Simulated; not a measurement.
Consider a (110) superlattice of 5 layers of ZnSe and 9 of ZnTe (both in the zinc blende type), in-plane lattice that of ZnSe; the cell holds Zn14Se5Te9. Offsets are the edge of ZnTe less that of ZnSe.

All values below come from PBE (plane waves to 420 eV, PAW). Scalar-relativistic, without spin–orbit coupling; with elements this heavy it can move edges by tenths of an eV. Its k-point mesh 6×4×1, Fermi–Dirac width 0.01 eV.

Question: Predict its period, gap and band alignment.

Answer: 
- period = 31.00 Å
- in-plane lattice vector = 4.054 Å
- PBE gap of the superlattice over the mesh and listed points off it = 0.47 eV
- valence offset, ZnTe less ZnSe (PBE) = +1.16 eV
- conduction offset, ZnTe less ZnSe (PBE) = +0.59 eV
- alignment (PBE) = on the border between type II (staggered) and type III (broken gap): the valence edge of strained ZnTe lies level with the conduction edge of ZnSe to within the accuracy of the offsets. PBE makes the gap of ZnSe too small, which pushes the alignment towards type III. The superlattice keeps a gap since confinement in the thin layers moves the edges apart
